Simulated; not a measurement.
Consider this model of liquid or glassy (it is in mid-quench) Zr20O42Ti. The frame is taken from the quench, at a set temperature of 2392 K (mean kinetic temperature of the ramp that ends there 2728 K), run with the CHGNet potential and a short-range wall. O atoms were pushed apart under 1.9 Å during the dynamics, to hinder bonds among them. The volume is set by the preparation, not predicted. It is a model cell: composition and starting density were chosen by hand, and all elements were melted together. The stretch lasted under a few ps.

```yaml
crystal:
  lattice:
    - [9.32345, 0.00000, 0.00000]
    - [0.00000, 9.32345, 0.00000]
    - [0.00000, 0.00000, 9.32345]
  atoms:
    - { symbol: Zr, position: [0.32690, 0.75881, 0.68177] }
    - { symbol: Zr, position: [0.75653, 0.21429, 0.96881] }
    - { symbol: Zr, position: [0.87097, 0.91036, 0.02098] }
    - { symbol: Zr, position: [0.80357, 0.09966, 0.32830] }
    - { symbol: Zr, position: [0.00583, 0.42046, 0.25764] }
    - { symbol: Zr, position: [0.13378, 0.03753, 0.96919] }
    - { symbol: Zr, position: [0.49730, 0.09856, 0.56321] }
    - { symbol: Zr, position: [0.18998, 0.31552, 0.72427] }
    - { symbol: Zr, position: [0.47564, 0.46153, 0.55782] }
    - { symbol: Zr, position: [0.66475, 0.41548, 0.29698] }
    - { symbol: Zr, position: [0.34566, 0.29908, 0.12483] }
    - { symbol: Zr, position: [0.17037, 0.03582, 0.35251] }
    - { symbol: Zr, position: [0.62133, 0.79548, 0.36799] }
    - { symbol: Zr, position: [0.49539, 0.97078, 0.07003] }
    - { symbol: Zr, position: [0.24511, 0.70640, 0.21011] }
    - { symbol: Zr, position: [0.03607, 0.63105, 0.92222] }
    - { symbol: Zr, position: [0.89513, 0.04689, 0.69060] }
    - { symbol: Zr, position: [0.01398, 0.76663, 0.47880] }
    - { symbol: Zr, position: [0.67812, 0.71619, 0.73956] }
    - { symbol: Zr, position: [0.86216, 0.43400, 0.61708] }
    - { symbol: O, position: [0.40526, 0.99803, 0.75768] }
    - { symbol: O, position: [0.99687, 0.96918, 0.19085] }
    - { symbol: O, position: [0.46451, 0.30040, 0.72007] }
    - { symbol: O, position: [0.54863, 0.17582, 0.02958] }
    - { symbol: O, position: [0.17353, 0.79686, 0.03474] }
    - { symbol: O, position: [0.31447, 0.11641, 0.50218] }
    - { symbol: O, position: [0.40009, 0.61286, 0.06391] }
    - { symbol: O, position: [0.81200, 0.27059, 0.16369] }
    - { symbol: O, position: [0.55249, 0.83186, 0.55713] }
    - { symbol: O, position: [0.56012, 0.55932, 0.40610] }
    - { symbol: O, position: [0.60703, 0.00906, 0.37523] }
    - { symbol: O, position: [0.02775, 0.45452, 0.77065] }
    - { symbol: O, position: [0.81846, 0.84353, 0.63987] }
    - { symbol: O, position: [0.91987, 0.61229, 0.57103] }
    - { symbol: O, position: [0.05190, 0.29955, 0.54552] }
    - { symbol: O, position: [0.67509, 0.50792, 0.64549] }
    - { symbol: O, position: [0.08934, 0.10449, 0.77496] }
    - { symbol: O, position: [0.23552, 0.47810, 0.21044] }
    - { symbol: O, position: [0.29769, 0.55312, 0.57875] }
    - { symbol: O, position: [0.75113, 0.98720, 0.86206] }
    - { symbol: O, position: [0.95529, 0.12624, 0.99603] }
    - { symbol: O, position: [0.00401, 0.00522, 0.47982] }
    - { symbol: O, position: [0.04717, 0.65034, 0.31239] }
    - { symbol: O, position: [0.22332, 0.56632, 0.83085] }
    - { symbol: O, position: [0.41904, 0.85762, 0.26124] }
    - { symbol: O, position: [0.28610, 0.06599, 0.14388] }
    - { symbol: O, position: [0.49324, 0.27588, 0.30571] }
    - { symbol: O, position: [0.20619, 0.81841, 0.40646] }
    - { symbol: O, position: [0.11210, 0.22447, 0.28332] }
    - { symbol: O, position: [0.76809, 0.26191, 0.77036] }
    - { symbol: O, position: [0.72223, 0.18191, 0.51498] }
    - { symbol: O, position: [0.85138, 0.39169, 0.38728] }
    - { symbol: O, position: [0.81703, 0.84475, 0.38025] }
    - { symbol: O, position: [0.83245, 0.70118, 0.89854] }
    - { symbol: O, position: [0.66956, 0.64388, 0.20855] }
    - { symbol: O, position: [0.57601, 0.76007, 0.92272] }
    - { symbol: O, position: [0.70285, 0.97923, 0.13884] }
    - { symbol: O, position: [0.19461, 0.28758, 0.97345] }
    - { symbol: O, position: [0.94722, 0.52879, 0.09007] }
    - { symbol: O, position: [0.48458, 0.62453, 0.75535] }
    - { symbol: O, position: [0.60731, 0.40193, 0.02974] }
    - { symbol: O, position: [0.11700, 0.80791, 0.66698] }
    - { symbol: Ti, position: [0.57548, 0.59583, 0.03798] }
```

These are PBE, scalar-relativistic without spin-orbit coupling (plane waves to 420 eV, PAW) values and carry that method's errors. Sampling: the zone centre alone; Fermi-Dirac width 0.1 eV; no spin polarisation.

Task: What static pressure (without the ions' kinetic part) does the frame have on this sampling and cutoff?

Result: 6.71 GPa

Task: List the forces that the calculation returns.

Result: 
```
atom     Fx     Fy     Fz
----  -----  -----  -----
Zr1    0.06  -0.58   0.36
Zr2   -3.46   0.76  -1.48
Zr3   -3.18  -2.68   2.27
Zr4   -0.01  -3.13   1.33
Zr5    4.72   0.37  -1.38
Zr6    4.55   1.48   1.53
Zr7    2.66  -1.61   3.31
Zr8   -1.00   1.24  -0.52
Zr9   -2.00  -1.71   6.50
Zr10  -1.69   0.28  -4.78
Zr11  -0.47   0.69   0.26
Zr12   0.92   1.17   0.07
Zr13  -0.66  -0.74  -1.81
Zr14  -0.22  -0.64  -0.84
Zr15   0.89  -1.90   1.93
Zr16   2.17  -2.87  -1.32
Zr17  -1.45   0.14  -2.34
Zr18  -3.54   2.97   0.91
Zr19   0.43   0.92  -1.31
Zr20   3.01  -6.40   0.95
O21   -0.26  -1.68   0.02
O22    0.45  -0.52  -0.35
O23   -1.96  -0.58  -3.09
O24   -2.93  -3.20   0.50
O25   -1.89   1.05  -2.02
O26   -2.64   0.28  -1.56
O27   -2.48   0.16   1.57
O28    0.62   0.11   3.54
O29   -2.45  -0.69   3.82
O30    0.41   1.79  -1.28
O31   -0.65   2.55  -0.57
O32   -1.78  -0.75   1.07
O33    1.58   3.18   0.61
O34   -0.09   0.54   0.25
O35    0.92   0.17   2.66
O36   -0.92   1.01   0.48
O37    0.52   0.25  -1.68
O38    0.05  -0.95   0.34
O39   -1.43   0.55  -1.47
O40    0.85   1.56  -0.05
O41   -1.83  -0.32  -0.51
O42   -1.52   1.40   0.74
O43    0.24  -2.84  -2.29
O44    0.45   1.41   0.78
O45    0.75  -0.74  -2.51
O46    1.52   0.40  -1.72
O47    0.53   1.68   0.67
O48    2.77   1.03  -0.48
O49   -0.27   1.58  -1.11
O50    2.20  -0.13  -0.69
O51    1.24   0.24   0.18
O52   -1.62   0.60   2.44
O53    1.51   0.56  -1.24
O54    1.43   0.75   0.53
O55    0.61  -1.30  -1.95
O56   -0.02   3.50   2.67
O57    1.03  -0.19  -0.10
O58    1.01  -1.41  -1.11
O59    0.58  -0.15  -1.76
O60   -1.82  -0.72  -1.64
O61    0.53   1.58   0.98
O62    1.09  -0.07   2.54
Ti63   1.91   0.56  -0.82
```
(forces in eV/Å)
